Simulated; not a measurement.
Consider CaSe in the rock salt structure (space group Fm-3m, No. 225; a = 5.9579 Å). Axes: x, y, z lie along the cube axes.

The values are results of PBE (plane waves to 420 eV, PAW, no SOC), not measurements.

For the base:

- Electron mass = 1.4 mₑ along k, 0.29 mₑ across (at X)
- Valley order = X along ⟨100⟩ 2.08 eV; Γ 3.23 eV

Modification: uniaxial strain ε_zz = +3.00 %, all other strain components held at zero; the atoms relax in the strained cell.

Problem. What does the calculation give for the electron mass after the change?

Solution. The electron mass changes from 1.4 mₑ along k, 0.29 mₑ across (at X) to 1.4 mₑ along x, 0.29 mₑ along y, 0.32 mₑ along z (at X).

Problem. Predict the new valley order.

Solution. The valley order (the lowest conduction-band minima on the path, energy above the VBM, named in the base's zone) changes from X along ⟨100⟩ 2.08 eV; Γ 3.23 eV to X along [100] 2.14 eV; X along [001] 2.15 eV; Γ 3.05 eV.

Problem. What does the calculation give for the stress after the change?

Solution. The stress (xx, yy, zz, yz, xz, xy; compression positive) amounts to (-0.56, -0.56, -2.59, 0.00, 0.00, 0.00) GPa.

The levels and masses belong to the bands next to the band gap. Effective masses come from finite differences of ±0.01 Å⁻¹. Along k means along the line from Γ to the band edge. Stability against distortions was not tested.

The program is a quantum-chemistry and plane-wave code.
